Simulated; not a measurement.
Consider the following.

Host crystal: anatase TiO2, with a band gap (PBE, scalar-relativistic without spin-orbit coupling).

End structure of NH2 on the 1x1 (101) surface of anatase TiO2 (cut with top plane O), one in a 2x1 cell, started at the site 'top O #2':

```xyz
39
Lattice="7.5975 0.0000 0.0000 1.8994 5.2090 0.0000 0.0000 0.0000 28.5000" Properties=species:S:1:pos:R:3 pbc="T T T"
O      1.8994     2.2734     9.5548
O      5.6981     2.2734     9.5548
Ti     1.8994     3.8696    10.4672
Ti     5.6981     3.8696    10.4672
O      3.7988     4.3968    10.2347
O      7.5975     4.3968    10.2347
O      3.7988     0.6610    10.9426
O      7.5975     0.6610    10.9426
Ti     1.8994     1.0646    10.9433
Ti     5.6981     1.0646    10.9433
O      1.8994     2.8956    11.9562
O      5.6981     2.8956    11.9562
O      1.8994     0.6402    13.0347
O      5.6981     0.6402    13.0347
Ti     1.8998     2.4159    13.9273
Ti     5.7036     2.4088    13.9460
O      3.7992     2.8178    14.0107
O      7.5999     2.8239    14.0128
O      1.9006     4.3325    14.5247
O      5.6975     4.3327    14.5323
Ti     3.7976     4.7425    14.5259
Ti     7.5960     4.7565    14.5382
O      1.9020     1.2867    15.4602
O      5.7086     1.2992    15.4830
O      3.7880     4.2362    16.6222
O      7.6031     4.2685    16.5865
Ti     1.9180     0.7895    17.3984
Ti     5.7136     0.8880    17.5042
O      3.7727     1.3589    17.5657
O      7.6606     1.3589    17.5866
O      1.9005     2.8015    18.5711
O      5.7171     2.7720    18.3694
Ti     3.9115     3.3080    18.2146
Ti     7.5116     3.3241    18.0928
O      3.8720     4.9669    19.0004
O      7.6015     4.9272    18.9807
N      2.5581     2.5947    19.8323
H      2.1630     3.2638    20.5001
H      2.3833     1.6126    20.0990
```

Slab: 39 atoms, 9.4 Å thick at the start under the adsorbate (thin: gaps and levels are the slab's own); k 3x4x1, smearing 0.01 eV, dipole-corrected; single point; no symmetry held, on the structure that PBE left; spin-polarised, ending with about 0.6 μB a cell, a value that depends on the mesh; orders that need a larger cell were not tried, no spin-orbit, no U, no dispersion correction. The slab shows no gap over 0.04 eV on its mesh. The program's check for a lower electronic state was not made. It is one chosen start, not shown to be the lowest state of the adsorbate.

A negative adsorption energy means that the adsorbate is more stable on the surface than in its reference.

Problem. Estimate the adsorption energy against NH3(g) − ½ H2(g) at the same level that r2SCAN, at the PBE geometry and the start's symmetry returns for this input.

Solution. 2.97 eV

Problem. Give the change of the step from the bottom to the top vacuum level, against the clean slab at the level r2SCAN, at the PBE geometry and the start's symmetry.

Solution. -2.12 eV
